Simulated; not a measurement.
**C on the 1x1 (100) surface of monoclinic ZrO2 (cut with top plane 2 O), one in a 1x1 cell, started at the site 'bridge O-O (span 5.4 Å)'**

Host crystal: monoclinic ZrO2, with a band gap (PBE, scalar-relativistic without spin-orbit coupling).

The numbers are results of PBE (plane waves to 420 eV, PAW), not measurements.

Set-up: 25 atoms, 9.4 Å thick at the start under the adsorbate (thin: gaps and levels are the slab's own); mesh 4x4x1; 0.01 eV smearing; dipole correction on; 12 atoms held, the rest relaxed; no symmetry held; spin-polarised, ending with about 1.9 μB a cell, a value that depends on the mesh; orders that need a larger cell were not tried, no spin-orbit, no U, no dispersion correction. The slab shows no gap over 0.04 eV on its mesh. At the end it is bonded to O + Zr. In PBE it is, or lies within 0.03 eV of, the lowest of the starts that converged.

```
Item                                                                                                                                                                                      Result
---------------------------------------------------------------------------------------------------------  -------------------------------------------------------------------------------------
energy of the end state, in which the adsorbate paired with a surface O atom, against an atom of graphite                                                                                3.77 eV
work function of the top face                                                                                                                                                            5.00 eV
change of the step from the bottom to the top vacuum level, against the clean slab                                                                                                       0.71 eV
energy released by relaxation                                                                                                                                                            3.29 eV
height of the binding atom over the mean of the host atoms within 0.3 Å of the top one                                                                                                  -0.164 Å
largest move of a host atom                                                                                                                                                               2.23 Å
caution                                                                                                         the clean host was not checked against rearrangement in a larger or rattled cell
caution                                                                                                    the host itself rearranges in this cell, so the energy holds part of a reconstruction
note                                                                                                                             in the relaxation the adsorbate left its starting site by 1.5 Å
cost                                                                                                                                                                very roughly 30 core-minutes
```

A negative adsorption energy means that the adsorbate is more stable on the surface than in its reference.
